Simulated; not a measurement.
A bare CoAl wire along [100], square section, 5 atoms a period (four Al and one Co, so Al₄Co rather than the bulk's 1:1), stretched and compressed along its axis from its relaxed period of 2.539 Å, atoms relaxed at each length.

All values below come from PBE (plane waves to 420 eV, PAW). Mesh 1×1×22. No spin polarisation, so a magnetic state wasn't tested. Periodic along z alone, with about 11 Å of vacuum beside it. An idealised model, cut from the bulk lattice. Only distortions within the start's symmetry and period were free. Buckling under compression is shut out by symmetry and the short period. Energies are free energies at a Fermi–Dirac width of 0.05 eV, from the unstrained cell.

| strain (%) | energy (meV a period) | axial force (nN) |
|---|---|---|
| -3.0 | ? | ? |
| -1.5 | ? | ? |
| 0.0 | 0 | 0.00 |
| +1.5 | +20 | +1.61 |
| +3.0 | +75 | +3.02 |
| +6.0 | +273 | +5.19 |

What belongs in the gaps?


- -3.0, energy (meV a period): +90
- -3.0, axial force (nN): -3.94
- -1.5, energy (meV a period): +21
- -1.5, axial force (nN): -1.86
